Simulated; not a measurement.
Consider HfO₂ in the fluorite structure (space group Fm-3m, No. 225).

```xyz
3
Lattice="0.0000 2.5294 2.5294 2.5294 0.0000 2.5294 2.5294 2.5294 0.0000" Properties=species:S:1:pos:R:3 pbc="T T T"
Hf     0.0000     0.0000     0.0000
O      1.2647     1.2647     1.2647
O      3.7942     3.7942     3.7942
```

The values are results of r2SCAN, without spin-orbit coupling, earlier PAW set, not measurements.

Base values:

| Item | Value |
|---|---|
| Width of the top valence band | 1.90 eV |
| Band gap | 4.30 eV |

Perturbation: the cell is scaled by 1.0081 in all directions; the atoms relax in the strained cell.

Problem. How does this affect the width of the top valence band?

Solution. The width of the top valence band decreases by 0.03 eV to 1.87 eV.

Problem. Predict the new band gap.

Solution. The band gap falls by 0.066 eV, from 4.30 eV to 4.24 eV.

Spin-orbit coupling, missing from the scalar runs, can matter with Hf. Stability against distortions was not tested. This is not the structure that HfO2 has at room temperature and ambient pressure.
